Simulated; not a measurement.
## What uniaxial strain ε_zz = −1.02 % does to HfN

The reference is HfN in the rock salt structure (space group Fm-3m, No. 225; a = 4.5479 Å). Axes: x, y, z lie along the cube axes.

Modification: uniaxial strain ε_zz = −1.02 %, all other strain components held at zero, atoms relaxed at fixed cell.

The values are results of an electronic-structure code, PBE, PAW, cutoff 420 eV, no spin-orbit coupling, not measurements. k-mesh 18×18×18 (Γ-centred); smearing 0.05 eV (Fermi–Dirac).

| quantity | base | changed | shift |
|---|---|---|---|
| volume per atom | 11.76 Å³ | 11.64 Å³ | -0.12 Å³ |
| space group | Fm-3m (No. 225) | I4/mmm (No. 139) | – |
| shortest interatomic distance | 2.274 Å | 2.251 Å | -0.023 Å |
| energy relative to the base (free energy F) | 0 meV/atom | +2.2 meV/atom | +2.2 meV/atom |
| pressure (mean of the normal stresses, compression positive) | 0.0 GPa | 2.8 GPa | +2.8 GPa |
| band gap | zero | zero | – |
| stress (xx, yy, zz, yz, xz, xy; compression positive) (rough) | – | (1.2, 1.2, 6.1, 0.0, 0.0, 0.0) GPa | – |

Without a gap, meshes like the base's 18×18×18 leave anisotropic stresses uncertain by several tenths of a GPa, and small strain energies with them. Whether these cells are dynamically stable was not tested. The final runs are not spin-polarised. An odd electron count without spin: HfN.
